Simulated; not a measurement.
LaNbO₄ (I4₁/a, No. 88, 12 atoms in the cell; start COD 1536266; the formula has other measured phases) was calculated with PBEsol (plane waves, PAW).

Run with plane-wave cutoff 520 eV, 10×10×10 k mesh, Fermi–Dirac smearing 0.01 eV, no spin polarisation, scalar-relativistic PAW data made under PBE.

Cell (relaxed at this level):

```
LaNbO4
1.0
   -2.68485     2.68485     5.74992
    2.68485    -2.68485     5.74992
    2.68485     2.68485    -5.74992
La Nb O
2 2 8
Direct
  0.25000   0.75000   0.50000
  0.50000   0.50000   0.00000
  0.75000   0.25000   0.50000
  0.00000   0.00000   0.00000
  0.15612   0.74879   0.07900
  0.82712   0.40612   0.90733
  0.66980   0.07712   0.92100
  0.49879   0.91980   0.09267
  0.59388   0.50121   0.42100
  0.92288   0.84388   0.59267
  0.08020   0.17288   0.57900
  0.25121   0.33020   0.40733
```

### Question
What does this level give for the band gap, smallest direct gap on the k points sampled and Γ–Γ gap?

### Answer

band gap: 4.14 eV
smallest direct gap on the k points sampled: 4.25 eV
Γ–Γ gap: 4.51 eV

Note: the relaxation could not lower the start's symmetry, so a distorted cell can lie lower.

Spin–orbit coupling is not included.

It cost very roughly 5 core-minutes of CPU time.
